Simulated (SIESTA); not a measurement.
## Worked example: self-consistent single point of SiS2 (Ibam, 6 atoms in the cell) in SIESTA

Computed with GGA PBE, numerical atomic orbitals DZP, PseudoDojo PBE standard norm-conserving potentials (rewritten from UPF to PSML) (SIESTA 5.4.2).

The input file:

```
# files in the folder: Si.psml S.psml (PseudoDojo PBE standard)
SystemName  SiS2
SystemLabel SiS2

NumberOfAtoms                6
NumberOfSpecies              2
%block ChemicalSpeciesLabel
  1 14 Si
  2 16 S
%endblock ChemicalSpeciesLabel
LatticeConstant              1.0 Ang
%block LatticeVectors
    -2.940233000    5.022408000    2.837610000
     2.940233000   -5.022408000    2.837610000
     2.940233000    5.022408000   -2.837610000
%endblock LatticeVectors
AtomicCoordinatesFormat      Bohr
%block AtomicCoordinatesAndAtomicSpecies
    -0.000000000    0.000000000    8.043458623  1
     0.000000000    0.000000000    2.681152874  1
     3.317739110    7.303305729    5.362305748  2
     2.238496002    2.187669877   -0.000000000  2
     3.317739110   11.678645483    0.000000000  2
     2.238496002   -2.187669877    5.362305748  2
%endblock AtomicCoordinatesAndAtomicSpecies

XC.functional                GGA
XC.authors                   PBE
PAO.BasisSize                DZP
PAO.EnergyShift              0.005 Ry
MeshCutoff                   400 Ry
%block kgrid.MonkhorstPack
    6   0   0  0.0
    0   6   0  0.0
    0   0   6  0.0
%endblock kgrid.MonkhorstPack
OccupationFunction           FD
ElectronicTemperature        0.02 eV

MaxSCFIterations             150
SCF.Mixer.Method             Pulay
SCF.Mixer.Weight             0.1
SCF.Mixer.History            6
SCF.DM.Tolerance             1.0E-04
Diag.ParallelOverK           true
WriteForces                  true
Charge.Mulliken              end
```

Output, abridged:

```
reinit: Reading from file input.fdf

reinit: System Name: SiS2
reinit: System Label: SiS2

coor:   Atomic-coordinates input format  =     Cartesian coordinates
coor:                                            (in Bohr units)

siesta: Atomic coordinates (Bohr) and species
siesta:     -0.00000   0.00000   8.04346  1        1
siesta:      0.00000   0.00000   2.68115  1        2
siesta:      3.31774   7.30331   5.36231  2        3
siesta:      2.23850   2.18767  -0.00000  2        4
siesta:      3.31774  11.67865   0.00000  2        5
siesta:      2.23850  -2.18767   5.36231  2        6

siesta: System type = bulk

initatomlists: Number of atoms, orbitals, and projectors:      6    78   108

siesta: ******************** Simulation parameters ****************************
redata: Spin configuration                          = none
redata: Time-Reversal Symmetry                      = T
redata: Number of Atomic Species                    =        2
redata: Mesh Cutoff                                 =   400.0000 Ry
redata: Net charge of the system                    =     0.0000 |e|
redata: Min. number of SCF Iter                     =        0
redata: Max. number of SCF Iter                     =      150
redata: SCF convergence failure will abort job
redata: SCF mix quantity                            = Hamiltonian
redata: Mix DM or H after convergence               =   F
redata: Recompute H after scf cycle                 =   F
redata: Mix DM in first SCF step                    =   T
redata: No kicks to SCF
redata: DM Mixing Weight for Kicks                  =     0.5000
redata: Require Harris convergence for SCF          =   F
redata: Harris energy tolerance for SCF             =     0.000100 eV
redata: Require DM convergence for SCF              =   T
redata: DM tolerance for SCF                        =     0.000100
redata: Require EDM convergence for SCF             =   F
   [... lines left out ...]
diag: Parallel distribution                         =     1 x     1
diag: Used triangular part                          = Lower
diag: Absolute tolerance                            =  0.100E-15
diag: Orthogonalization factor                      =  0.100E-05
diag: Memory factor                                 =  1.0000

superc: Internal auxiliary supercell:     5 x     5 x     5  =     125
superc: Number of atoms, orbitals, and projectors:    750   9750  13500

                        Single-point calculation

superc: Internal auxiliary supercell:     5 x     5 x     5  =     125
superc: Number of atoms, orbitals, and projectors:    750   9750  13500

outcell: Unit cell vectors (Ang):
       -2.940233    5.022408    2.837610
        2.940233   -5.022408    2.837610
        2.940233    5.022408   -2.837610

outcell: Cell vector modules (Ang)   :    6.474688    6.474688    6.474688
outcell: Cell angles (23,13,12) (deg):    125.9844     78.2631    128.0139
outcell: Cell volume (Ang**3)        :    167.6125
new_DM -- step:     1
Initializing Density Matrix...

Attempting to read DM from file... Failed...
DM filled with atomic data:

InitMesh: MESH = 72 x 60 x 80 = 345600
InitMesh: Mesh cutoff (required, used) =   400.000   442.082 Ry

stepf: Fermi-Dirac step function
        iscf     Eharris(eV)        E_KS(eV)     FreeEng(eV)     dDmax    Ef(eV) dHmax(eV)
   scf:    1    -1426.276858    -1429.836847    -1429.836847  1.630324 -5.731391  1.474083
   scf:    2    -1430.255183    -1430.055885    -1430.055885  0.012839 -5.721470  1.073401
   scf:    3    -1430.484581    -1430.334177    -1430.334177  0.033046 -4.468934  0.162665
   scf:    4    -1430.375271    -1430.359367    -1430.359367  0.006782 -4.410081  0.092715
   scf:    5    -1430.350686    -1430.355570    -1430.355570  0.003471 -4.403308  0.197271
   scf:    6    -1430.362611    -1430.360740    -1430.360740  0.012625 -4.428104  0.016791
   scf:    7    -1430.360717    -1430.360732    -1430.360732  0.000426 -4.428890  0.021550
   scf:    8    -1430.360774    -1430.360754    -1430.360754  0.000131 -4.428417  0.017346
   scf:    9    -1430.360809    -1430.360794    -1430.360794  0.000674 -4.426160  0.000211
   scf:   10    -1430.360794    -1430.360794    -1430.360794  0.000007 -4.426154  0.000109
SCF Convergence by DM+H criterion
max |DM_out - DM_in|         :     0.0000066228
max |H_out - H_in|      (eV) :     0.0001086296
SCF cycle converged after 10 iterations

Using DM_out to compute the final energy and forces

siesta: E_KS(eV) =            -1430.3608

siesta: E_KS - E_eggbox =     -1430.3608

siesta: Atomic forces (eV/Ang):
     1   -0.000002    0.000068    0.000079
     2    0.000002   -0.000068   -0.000079
     3    0.201036    0.202561   -0.000263
     4   -0.201036   -0.202561    0.000263
     5    0.201079   -0.202453   -0.000316
     6   -0.201079    0.202453    0.000316
   Tot   -0.000000    0.000000    0.000000
   Max    0.202561
   Res    0.134522    sqrt( Sum f_i^2 / 3N )
   Max    0.202561    constrained

Stress tensor Voigt[x,y,z,yz,xz,xy] (kbar):       12.74       11.21       16.62        0.00       -0.02       -0.00
(Free)E + p*V (eV/cell)    -1431.7756
Target enthalpy (eV/cell)    -1430.3608

siesta: Program's energy decomposition (eV):
siesta: Ebs     =      -361.135533
siesta: Eions   =      2547.145687
siesta: Ena     =       831.443498
siesta: Ekin    =       503.360969
siesta: Enl     =       195.968171
siesta: Eso     =         0.000000
siesta: Edftu   =         0.000000
siesta: DEna    =        10.318040
siesta: DUscf   =         0.934819
siesta: DUext   =         0.000000
siesta: Ex      =      -384.763717
siesta: Ec      =       -40.476887
siesta: Exc     =      -425.240605
siesta: Eharris =     -1430.360794
siesta: Etot    =     -1430.360794
siesta: FreeEng =     -1430.360794

siesta: Atomic forces (eV/Ang):
siesta:      1   -0.000002    0.000068    0.000079
siesta:      2    0.000002   -0.000068   -0.000079
siesta:      3    0.201036    0.202561   -0.000263
siesta:      4   -0.201036   -0.202561    0.000263
siesta:      5    0.201079   -0.202453   -0.000316
siesta:      6   -0.201079    0.202453    0.000316
siesta: ----------------------------------------
siesta:    Tot   -0.000000    0.000000    0.000000

siesta: Stress tensor (static) (eV/Ang**3):
siesta:     0.007954   -0.000001   -0.000011
siesta:    -0.000001    0.006995    0.000000
siesta:    -0.000011    0.000000    0.010374

   [... lines left out ...]
siesta: Cell volume =        167.612512 Ang**3
   [... lines left out ...]
siesta:                Solid            Molecule  Units
siesta:          -0.00009194         -0.00007662  Ry/Bohr**3
siesta:          -0.00844109         -0.00703471  eV/Ang**3
siesta:         -13.52411000        -11.27085221  kBar

mulliken: Atomic and Orbital Populations:

Species: Si
Atom  Qatom  Qorb
               3s      3s      3py     3pz     3px     3py     3pz     3px
               3Pdxy   3Pdyz   3Pdz2   3Pdxz   3Pdx2-y2
   1  4.137   0.727   0.351   0.396   0.291   0.425   0.323   0.382   0.311
              0.138   0.232   0.146   0.241   0.175
   2  4.137   0.727   0.351   0.396   0.291   0.425   0.323   0.382   0.311
              0.138   0.232   0.146   0.241   0.175

Species: S
Atom  Qatom  Qorb
               3s      3s      3py     3pz     3px     3py     3pz     3px
               3Pdxy   3Pdyz   3Pdz2   3Pdxz   3Pdx2-y2
   3  5.932   1.535   0.171   1.327   0.803   1.349   0.155   0.343   0.132
              0.021   0.030   0.015   0.032   0.019
   4  5.932   1.535   0.171   1.327   0.803   1.349   0.155   0.343   0.132
   [... 5 lines left out ...]

mulliken: Qtot =       32.000

Mulliken Atomic Populations:
Atom #   charge [q] valence [e]  Species
     1    -0.136607    4.136607  Si
     2    -0.136607    4.136607  Si
     3     0.068302    5.931698  S
     4     0.068302    5.931698  S
     5     0.068304    5.931696  S
     6     0.068304    5.931696  S
 Total     0.000000
```

The run converged in 10 iterations.

The starting cell comes from a database of computed structures (which also holds hypothetical and non-ambient phases and stackings), without a prior relaxation at this level. Its lattice was rescaled by a random factor within 2.5 % of one. Values carry the incompleteness of an atom-centred basis.

Cost on one core of a shared machine: roughly 70 s.
